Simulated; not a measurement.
# Response to strain in SrO

Base system: SrO in the rock salt structure (space group Fm-3m, No. 225; a = 5.195 Å). Axes: x, y, z lie along the cube axes.

Strains are applied to the cell and any free atomic positions relax; under stress the whole cell relaxes.

Level of theory: PBE (PAW, no spin-orbit coupling).

Notes on the quantities. energy relative to the base: free energy F.

```csv
case,energy relative to the base,smallest direct gap,shortest interatomic distance
base,0 meV/atom,3.42 eV,2.598 Å
isotropic strain +1.33 %,+7.0 meV/atom,3.46 eV,2.632 Å
isotropic strain +1.63 %,+10 meV/atom,3.46 eV,2.640 Å
isotropic strain +2.60 %,+26 meV/atom,–,2.665 Å
isotropic strain +4.38 %,+69 meV/atom,–,2.711 Å
"uniaxial stress, 8 GPa compression along z",+18 meV/atom,…,2.484 Å
tensor shear ε_xy = −0.88 %,…,3.40 eV,2.598 Å
"uniaxial stress, 1 GPa tension along z",+0.4 meV/atom,3.41 eV,2.593 Å
tensor shear ε_yz = +2.01 %,+4.8 meV/atom,…,2.598 Å
"uniaxial stress, 5 GPa compression along z",+7.7 meV/atom,…,2.520 Å
```

Problem. Complete the table.

Solution. 
- uniaxial stress, 8 GPa compression along z, smallest direct gap: 3.31 eV
- tensor shear ε_xy = −0.88 %, energy relative to the base: +0.9 meV/atom
- tensor shear ε_yz = +2.01 %, smallest direct gap: 3.36 eV
- uniaxial stress, 5 GPa compression along z, smallest direct gap: 3.35 eV

Beyond what the load breaks, stability against distortions was not tested.
